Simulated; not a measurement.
Start of a relaxation of (PbZrO3)4/(KNbO3)4 cubic perovskite (001) superlattice on PbZrO3 (PbZrO3 and KNbO3 held in this type, which need not be the stable form; untilted, as the cell's symmetry holds it, where a distortion can lie lower):

```xyz
40
Lattice="4.1864 0.0000 0.0000 0.0000 4.1864 0.0000 0.0000 0.0000 32.5421" Properties=species:S:1:pos:R:3 pbc="T T T"
Pb     0.0000     0.0000     0.0000
O      2.0932     2.0932     0.0000
Zr     2.0932     2.0932     2.0932
O      2.0932     0.0000     2.0932
O      0.0000     2.0932     2.0932
Pb     0.0000     0.0000     4.1864
O      2.0932     2.0932     4.1864
Zr     2.0932     2.0932     6.2796
O      2.0932     0.0000     6.2796
O      0.0000     2.0932     6.2796
Pb     0.0000     0.0000     8.3727
O      2.0932     2.0932     8.3727
Zr     2.0932     2.0932    10.4659
O      2.0932     0.0000    10.4659
O      0.0000     2.0932    10.4659
Pb     0.0000     0.0000    12.5591
O      2.0932     2.0932    12.5591
Zr     2.0932     2.0932    14.6523
O      2.0932     0.0000    14.6523
O      0.0000     2.0932    14.6523
K      0.0000     0.0000    16.6862
O      2.0932     2.0932    16.6862
Nb     2.0932     2.0932    18.6608
O      2.0932     0.0000    18.6608
O      0.0000     2.0932    18.6608
K      0.0000     0.0000    20.6353
O      2.0932     2.0932    20.6353
Nb     2.0932     2.0932    22.6099
O      2.0932     0.0000    22.6099
O      0.0000     2.0932    22.6099
K      0.0000     0.0000    24.5845
O      2.0932     2.0932    24.5845
Nb     2.0932     2.0932    26.5591
O      2.0932     0.0000    26.5591
O      0.0000     2.0932    26.5591
K      0.0000     0.0000    28.5336
O      2.0932     2.0932    28.5336
Nb     2.0932     2.0932    30.5082
O      2.0932     0.0000    30.5082
O      0.0000     2.0932    30.5082
```

Calculation: PBE (plane waves to 420 eV, PAW). Scalar-relativistic, without spin–orbit coupling; the runs are not spin-polarised. Its k-point mesh 9×9×1, Fermi–Dirac width 0.05 eV.

Held fixed: cell quantities a, b, angles; free forces relaxed under 0.02 eV/Å.

Problem. What does it relax into, and how much energy is released?

Solution. The energy falls by 1.644 eV, and the end has space group P4mm, which the start had and the run cannot lower.

```xyz
40
Lattice="4.1864 0.0000 0.0000 0.0000 4.1864 0.0000 0.0000 0.0000 33.0250" Properties=species:S:1:pos:R:3 pbc="T T T"
Pb     0.0000     0.0000     0.2316
O      2.0932     2.0932    -0.1373
Zr     2.0932     2.0932     2.1651
O      2.0932     0.0000     1.8360
O      0.0000     2.0932     1.8360
Pb     0.0000     0.0000     4.5963
O      2.0932     2.0932     4.1466
Zr     2.0932     2.0932     6.4254
O      2.0932     0.0000     6.1342
O      0.0000     2.0932     6.1342
Pb     0.0000     0.0000     8.8773
O      2.0932     2.0932     8.4169
Zr     2.0932     2.0932    10.6958
O      2.0932     0.0000    10.4082
O      0.0000     2.0932    10.4082
Pb     0.0000     0.0000    13.1441
O      2.0932     2.0932    12.6880
Zr     2.0932     2.0932    14.9630
O      2.0932     0.0000    14.6807
O      0.0000     2.0932    14.6807
K      0.0000     0.0000    17.1220
O      2.0932     2.0932    16.9601
Nb     2.0932     2.0932    19.0244
O      2.0932     0.0000    18.9675
O      0.0000     2.0932    18.9675
K      0.0000     0.0000    21.0091
O      2.0932     2.0932    20.9389
Nb     2.0932     2.0932    23.0215
O      2.0932     0.0000    22.9554
O      0.0000     2.0932    22.9554
K      0.0000     0.0000    24.9826
O      2.0932     2.0932    24.9288
Nb     2.0932     2.0932    27.0139
O      2.0932     0.0000    26.9471
O      0.0000     2.0932    26.9471
K      0.0000     0.0000    28.9716
O      2.0932     2.0932    28.9194
Nb     2.0932     2.0932    31.0179
O      2.0932     0.0000    30.9599
O      0.0000     2.0932    30.9599
```
